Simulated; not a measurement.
Input:

```
CELL_PARAMETERS angstrom
      0.00000     2.72478     2.71116
      2.72478     0.00000     2.71116
      2.72478     2.72478     0.00000
ATOMIC_POSITIONS crystal
  Mg 0.00000 0.00000 0.00000
  Se 0.50000 0.50000 0.50000
```

No spin polarisation.

Computed with DFT with PBEsol, PAW potentials and a 420 eV plane-wave cutoff, scalar-relativistic without spin-orbit coupling. k-mesh 10×10×10 (Γ-centred); smearing 0.05 eV (Fermi–Dirac).

Q: Predict the gap character and electron mass.

A: 
```json
{
  "gap_character": "indirect, Γ → M",
  "electron_mass": "0.48 mₑ along k, 0.24 mₑ across (at X)"
}
```

The cells carry an imposed strain or load. Effective masses come from finite differences of ±0.01 Å⁻¹. Along k means along the line from Γ to the band edge. Whether these cells are dynamically stable was not tested. The cell was made from MgSe in the rock salt structure (space group Fm-3m, No. 225) by this change: uniaxial strain ε_zz = −0.50 %.
